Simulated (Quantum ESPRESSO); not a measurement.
**Worked example: self-consistent single point of MoH (P6_3/mmc, 4 atoms in the cell) in Quantum ESPRESSO**

Method: LDA (PW92), PseudoDojo standard norm-conserving (LDA) pseudopotentials (plane waves; Quantum ESPRESSO 7.5).

Input:

```fortran
&CONTROL
    calculation = 'scf'
    prefix = 'run'
    outdir = './out'
    pseudo_dir = './'
    tprnfor = .true.
    tstress = .true.
/
&SYSTEM
    ibrav = 4
    A = 2.91433492
    C = 5.11408100
    nat = 4
    ntyp = 2
    ecutwfc = 80
    occupations = 'smearing'
    smearing = 'fermi-dirac'
    degauss = 0.0073499
/
&ELECTRONS
    conv_thr = 1.0d-10
    mixing_beta = 0.3
/
ATOMIC_SPECIES
H      1.0080  H.upf
Mo    95.9500  Mo.upf
ATOMIC_POSITIONS {angstrom}
H     0.00000000    1.68259205    1.27852025
H     1.45716746    0.84129602    3.83556075
Mo    0.00000000    0.00000000    0.00000000
Mo    0.00000000    0.00000000    2.55704050
K_POINTS {automatic}
8 8 4  0 0 0
```

Log, with long lists cut:

```
     G-vector sticks info
     --------------------
     sticks:   dense  smooth     PW     G-vecs:    dense   smooth      PW
     Sum         673     673    199                24583    24583    3947

     bravais-lattice index     =            4
     lattice parameter (alat)  =       5.5073  a.u.
     unit-cell volume          =     253.8480 (a.u.)^3
     number of atoms/cell      =            4
     number of atomic types    =            2
     number of electrons       =        30.00
     number of Kohn-Sham states=           19
     kinetic-energy cutoff     =      80.0000  Ry
     charge density cutoff     =     320.0000  Ry
     scf convergence threshold =      1.0E-10
     mixing beta               =       0.3000
     number of iterations used =            8  plain     mixing
     Exchange-correlation= SLA  PW   NOGX NOGC
                           (   1   4   0   0   0   0   0)

     crystal axes: (cart. coord. in units of alat)
               a(1) = (   1.000000   0.000000   0.000000 )
               a(2) = (  -0.500000   0.866025   0.000000 )
               a(3) = (   0.000000   0.000000   1.754802 )

     reciprocal axes: (cart. coord. in units 2 pi/alat)
               b(1) = (  1.000000  0.577350 -0.000000 )
               b(2) = (  0.000000  1.154701  0.000000 )
               b(3) = (  0.000000 -0.000000  0.569865 )

     ./H.upf
     Pseudo is Norm-conserving, Zval =  1.0
     Using radial grid of 1180 points,  3 beta functions with:

     ./Mo.upf
     Pseudo is Norm-conserving + core correction, Zval = 14.0
     Using radial grid of 1602 points,  6 beta functions with:

     atomic species   valence    mass     pseudopotential
     H                 1.00     1.00800     H ( 1.00)
     Mo               14.00    95.95000     Mo( 1.00)

     24 Sym. Ops., with inversion, found (12 have fractional translation)

   Cartesian axes

     site n.     atom                  positions (alat units)
         1        H      tau(   1) = (   0.0000000   0.5773503   0.4387005  )
         2        H      tau(   2) = (   0.5000000   0.2886751   1.3161016  )
         3        Mo     tau(   3) = (   0.0000000   0.0000000   0.0000000  )
         4        Mo     tau(   4) = (   0.0000000   0.0000000   0.8774010  )

     number of k points=    30  Fermi-Dirac smearing, width (Ry)=  0.0073
                       cart. coord. in units 2pi/alat
        k(    1) = (   0.0000000   0.0000000   0.0000000), wk =   0.0078125
        k(    2) = (   0.0000000   0.0000000   0.1424662), wk =   0.0156250
        k(    3) = (   0.0000000   0.0000000  -0.2849324), wk =   0.0078125
   [... 27 lines left out ...]

     Dense  grid:    24583 G-vectors     FFT dimensions: (  32,  32,  60)

     Initial potential from superposition of free atoms

     starting charge      29.9978, renormalised to      30.0000

     Self-consistent Calculation

     iteration #  1     ecut=    80.00 Ry     beta= 0.30
     Davidson diagonalization with overlap
     ethr =  1.00E-02,  avg # of iterations =  2.4

     Threshold (ethr) on eigenvalues was too large:
     Diagonalizing with lowered threshold

     Davidson diagonalization with overlap
     ethr =  7.93E-04,  avg # of iterations =  1.5

     total energy              =    -283.65695899 Ry
     estimated scf accuracy    <       0.26093361 Ry

     iteration #  2     ecut=    80.00 Ry     beta= 0.30
     Davidson diagonalization with overlap
     ethr =  8.70E-04,  avg # of iterations =  2.0

     total energy              =    -283.64472975 Ry
     estimated scf accuracy    <       0.05355417 Ry

     iteration #  3     ecut=    80.00 Ry     beta= 0.30
     Davidson diagonalization with overlap
     ethr =  1.79E-04,  avg # of iterations =  3.0

     total energy              =    -283.65896682 Ry
     estimated scf accuracy    <       0.00456002 Ry

   [... 7 blocks of this kind left out ...]

     iteration # 11     ecut=    80.00 Ry     beta= 0.30
     Davidson diagonalization with overlap
     ethr =  8.11E-12,  avg # of iterations =  4.3

     total energy              =    -283.65956817 Ry
     estimated scf accuracy    <          2.1E-09 Ry

     iteration # 12     ecut=    80.00 Ry     beta= 0.30
     Davidson diagonalization with overlap
     ethr =  7.10E-12,  avg # of iterations =  2.0

     End of self-consistent calculation

          k = 0.0000 0.0000 0.0000 (  3069 PWs)   bands (ev):

   -42.7221 -42.4804 -17.7558 -16.4138 -16.4138 -16.2357 -16.2357 -16.0196
     8.1754  12.7146  14.0268  14.3002  16.7815  16.7815  17.7700  17.7700
    17.9242  17.9242  21.5744

          k = 0.0000 0.0000 0.1425 (  3058 PWs)   bands (ev):

   -42.6875 -42.5166 -17.5194 -16.3881 -16.3881 -16.2942 -16.2622 -16.2622
     8.6232  11.4072  14.5572  15.3683  16.9357  16.9357  17.7376  17.7376
    18.1889  18.1889  20.8131

   [... 28 blocks of this kind left out ...]

     the Fermi energy is    18.2867 ev

!    total energy              =    -283.65956817 Ry
     estimated scf accuracy    <          9.0E-11 Ry
     smearing contrib. (-TS)   =      -0.00761220 Ry
     internal energy E=F+TS    =    -283.65195597 Ry

     The total energy is F=E-TS. E is the sum of the following terms:
     one-electron contribution =     -51.18961845 Ry
     hartree contribution      =      41.81209432 Ry
     xc contribution           =     -42.51533301 Ry
     ewald contribution        =    -231.75909883 Ry

     convergence has been achieved in  12 iterations

     Forces acting on atoms (cartesian axes, Ry/au):

     atom    1 type  1   force =     0.00000000   -0.00000000    0.00000000
   [... zero for the other atoms too ...]

     Total force =     0.000000     Total SCF correction =     0.000000

          total   stress  (Ry/bohr**3)                   (kbar)     P=      -80.80
  -0.00062557   0.00000000   0.00000000          -92.02        0.00        0.00
   0.00000000  -0.00062557  -0.00000000            0.00      -92.02       -0.00
   0.00000000   0.00000000  -0.00039667            0.00        0.00      -58.35

   JOB DONE.
```

The run converged in 12 iterations.

The starting cell comes from a database of computed structures (which also holds hypothetical and non-ambient phases and stackings), without a prior relaxation at this level. Its lattice was rescaled by up to half a per cent. Spin polarisation is off. With a pressure of about -8 GPa the cell is away from its equilibrium volume at this level.

Cost on one core of a shared machine: roughly 30 s.
